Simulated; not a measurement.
Start of a relaxation of (GaAs)7/(MgS)7 zinc blende (110) superlattice on GaAs (MgS held in this type, which need not be the stable form) (the substrate's cell is 0.1 % off cubic on its mesh, so the two in-plane strains differ):

```
CELL_PARAMETERS angstrom
      4.06417     0.00000     0.00000
      0.00000     5.74176     0.00000
      0.00000     0.00000    28.23890
ATOMIC_POSITIONS crystal
  Ga 0.00000 0.00000 0.00000
  As 0.50000 0.25000 0.00000
  Ga 0.50000 0.50000 0.07196
  As 0.00000 0.75000 0.07196
  Ga 0.00000 0.00000 0.14392
  As 0.50000 0.25000 0.14392
  Ga 0.50000 0.50000 0.21588
  As 0.00000 0.75000 0.21588
  Ga 0.00000 0.00000 0.28784
  As 0.50000 0.25000 0.28784
  Ga 0.50000 0.50000 0.35980
  As 0.00000 0.75000 0.35980
  Ga 0.00000 0.00000 0.43176
  As 0.50000 0.25000 0.43176
  Mg 0.50000 0.50000 0.50319
  S  0.00000 0.75000 0.50319
  Mg 0.00000 0.00000 0.57409
  S  0.50000 0.25000 0.57409
  Mg 0.50000 0.50000 0.64498
  S  0.00000 0.75000 0.64498
  Mg 0.00000 0.00000 0.71588
  S  0.50000 0.25000 0.71588
  Mg 0.50000 0.50000 0.78678
  S  0.00000 0.75000 0.78678
  Mg 0.00000 0.00000 0.85767
  S  0.50000 0.25000 0.85767
  Mg 0.50000 0.50000 0.92857
  S  0.00000 0.75000 0.92857
```

Method: PBE (plane waves to 420 eV, PAW). Scalar-relativistic, without spin–orbit coupling. Its k-point mesh 8×6×1, Fermi–Dirac width 0.01 eV.

Held fixed: cell quantities a, b, angles; free forces relaxed under 0.02 eV/Å.

Q: What does it relax into, and how much energy is released?

A: The energy falls by 0.233 eV, and the end has space group Pmm2, which the start had and the run cannot lower.

```
CELL_PARAMETERS angstrom
      4.06417     0.00000     0.00000
      0.00000     5.74176     0.00000
      0.00000     0.00000    28.26414
ATOMIC_POSITIONS crystal
  Ga 0.00000 0.98898 0.00300
  As 0.50000 0.23215 0.99927
  Ga 0.50000 0.46793 0.07220
  As 0.00000 0.71905 0.07180
  Ga 0.00000 0.97146 0.14376
  As 0.50000 0.22137 0.14426
  Ga 0.50000 0.47145 0.21588
  As 0.00000 0.72139 0.21588
  Ga 0.00000 0.97146 0.28800
  As 0.50000 0.22137 0.28750
  Ga 0.50000 0.46793 0.35956
  As 0.00000 0.71905 0.35996
  Ga 0.00000 0.98898 0.42877
  As 0.50000 0.23215 0.43250
  Mg 0.50000 0.52110 0.50392
  S  0.00000 0.77065 0.50262
  Mg 0.00000 0.02948 0.57360
  S  0.50000 0.27443 0.57536
  Mg 0.50000 0.52905 0.64550
  S  0.00000 0.77624 0.64469
  Mg 0.00000 0.02817 0.71588
  S  0.50000 0.27522 0.71588
  Mg 0.50000 0.52905 0.78627
  S  0.00000 0.77624 0.78707
  Mg 0.00000 0.02948 0.85816
  S  0.50000 0.27443 0.85640
  Mg 0.50000 0.52110 0.92784
  S  0.00000 0.77065 0.92915
```
